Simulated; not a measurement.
Input:

```xyz
5
Lattice="3.8770 0.0000 0.0000 0.0000 3.8770 0.0000 0.0000 0.0000 3.8770" Properties=species:S:1:pos:R:3 pbc="T T T"
Ba     1.9385     1.9385     1.9385
Ti     0.0000     0.0000     0.0000
O      1.9385     0.0000     0.0000
O      0.0000     1.9385     0.0000
O      0.0000     0.0000     1.9385
```

All values below come from PBEsol with spin-orbit coupling, rigid bands (plane waves, PAW). Condition of this run: hydrostatic pressure 15 GPa with spin-orbit coupling (the target of the relaxation). How the cell was made: cell and atoms relaxed with PBEsol, then loaded as said.

What conductivity effective mass do dilute holes have at 300 K?

1.03 mₑ.

What conductivity effective mass do dilute electrons have at 300 K?

0.64 mₑ.

And the band gap?

1.87 eV at this level; semilocal functionals usually fall short of the measured gap.

Rigid bands, one relaxation time for all states, no polarons.

BaTiO3 under load (space group Pm-3m) is not the form stable at room temperature and pressure; it is a metastable, high-pressure, high- or low-temperature or hypothetical form.
